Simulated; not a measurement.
Band gap of MgSe (F-43m, No. 216, 2 atoms in the cell; start mp-13031; a measured phase of this formula has another space group) at several levels of theory

No measured value is used here.

```json
[
 {"level (code)": "LDA", "value (eV)": "2.55 (direct)", "cell (Å³/atom)": "25.30"},
 {"level (code)": "PBEsol+SOC", "value (eV)": "2.39 (direct)", "cell (Å³/atom)": "26.16"},
 {"level (code)": "r²SCAN+SOC", "value (eV)": "3.24 (direct)", "cell (Å³/atom)": "26.16"},
 {"level (code)": "r²SCAN+rVV10", "value (eV)": "3.31 (direct)", "cell (Å³/atom)": "26.04"},
 {"level (code)": "HSE06+SOC", "value (eV)": "3.51 (direct)", "cell (Å³/atom)": "26.16"},
 {"level (code)": "PBE0", "value (eV)": "4.29 (direct)", "cell (Å³/atom)": "26.16"},
 {"level (code)": "r²SCAN0", "value (eV)": "4.69 (direct)", "cell (Å³/atom)": "26.16"},
 {"level (code)": "G0W0@PBEsol+SOC", "value (eV)": "4.01", "cell (Å³/atom)": "26.17"}
]
```

Computed values are for a static lattice. Spin–orbit coupling is included only where a level's name says +SOC; with heavier elements it mostly lowers gaps and can invert bands.  G0W0@PBEsol+SOC: spin–orbit coupling enters as the shift of the gap found with a semilocal functional. Values are at the PBEsol cell; LDA at the level's own equilibrium cell; r²SCAN+rVV10 at the level's own equilibrium cell. Cutoffs and k meshes differ between the levels. The program's density-functional and Hartree–Fock values are scalar-relativistic unless marked +SOC, with PAW data made under PBE.

A start named mp-… is a Materials Project structure, which need not be a measured phase.

The program is a code for electronic structure.
